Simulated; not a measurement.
**Stackings of MgI2 on InSe**

Shifts are of the upper layer in fractions of its own cell; each row is held in its registry by symmetry or ends near it. The vacuum step is the top level less the bottom one. Sheets (MgI2 octahedral (1T); the planes next to the gap being Se below and I above; layers strained to one cell).

Levels used, each named beside its values: PBE+D3(BJ) (plane waves to 420 eV, PAW); PBE (plane waves to 420 eV, PAW). Geometries and values that name no level are of the first. Spin–orbit coupling is left out; PBE gaps are too small against experiment; with elements this heavy it can move edges by tenths of an eV. A dipole correction is on.

| registry and contact | space group | spacing (Å) | energy over the lowest (meV/Å²) | vacuum step (eV) | PBE gap (eV) |
|---|---|---|---|---|---|
| antiparallel, no shift; facing atoms over hollows or bridges | P3m1 | 3.28 | 0.2 | -0.13 | 1.57 |
| parallel, no shift; facing I atop Se | P3m1 | 3.93 | 5.3 | -0.06 | 1.59 |
| parallel, shifted by (1/3,2/3); facing atoms over hollows or bridges | P3m1 | 3.25 | 0.0 | -0.16 | 1.56 |
| parallel, shifted by (2/3,1/3); facing atoms over hollows or bridges | P3m1 | 3.29 | 0.2 | -0.14 | 1.57 |
